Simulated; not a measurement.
Base system: ScBiO3 (space group R3c, No. 161; a cell from a computed database, its experimental status unchecked).

```yaml
crystal:
  lattice:
    - [2.85652, 1.64921, 4.76837]
    - [-2.85652, 1.64921, 4.76837]
    - [0.00000, -3.29842, 4.76837]
  atoms:
    - { symbol: Sc, position: [0.22092, 0.22092, 0.22092] }
    - { symbol: Sc, position: [0.72092, 0.72092, 0.72092] }
    - { symbol: Bi, position: [0.00285, 0.00285, 0.00285] }
    - { symbol: Bi, position: [0.50285, 0.50285, 0.50285] }
    - { symbol: O, position: [0.42736, 0.87811, 0.04919] }
    - { symbol: O, position: [0.04919, 0.42736, 0.87811] }
    - { symbol: O, position: [0.87811, 0.04919, 0.42736] }
    - { symbol: O, position: [0.54919, 0.37811, 0.92736] }
    - { symbol: O, position: [0.37811, 0.92736, 0.54919] }
    - { symbol: O, position: [0.92736, 0.54919, 0.37811] }
```

Cartesian axes are those of the cell as printed.

Calculations: DFT with PBEsol, PAW potentials and a 420 eV plane-wave cutoff, without spin-orbit coupling.

For the base:

```
Item        Result
--------  --------
Pressure  0.0 kbar
Band gap   3.08 eV
```

Now apply this change: the cell is stretched by 1.28 % along x with no lateral relaxation, atoms relaxed at fixed cell.

### Question
How does this affect the pressure?

### Answer
The pressure (mean of the normal stresses, compression positive) goes from zero to -15.3 kbar.

### Question
Predict the new band gap.

### Answer
The band gap shrinks by 0.03 eV to 3.05 eV.

### Question
What happens to the largest internal atomic displacement?

### Answer
The largest internal atomic displacement amounts to 0.025 Å.

With Bi present, leaving out spin-orbit coupling can change the band edges. The cells carry an imposed strain or load. Whether these cells are dynamically stable was not tested. All final runs are without spin polarisation.
